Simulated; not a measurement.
We consider SiO2 (Pbcn, No. 60; cell taken from a computed entry), described by PBEsol (PAW).

Settings: plane-wave cutoff 520 eV, 8×8×8 k mesh, perturbation theory, scalar-relativistic PAW data made under PBE.

Computed at the level's own relaxed cell.

Task: Predict the high-frequency dielectric constant (mean over three axes) and dielectric constant ε0 (ions relaxed) (mean over three axes).

Result: 
high-frequency dielectric constant (mean over three axes): 3.55
dielectric constant ε0 (ions relaxed) (mean over three axes): 11.1

Note: the relaxation could not lower the start's symmetry, so the cell can be a saddle point above a distorted one.

The result took roughly 30 core-minutes.

The program is an electronic-structure code.
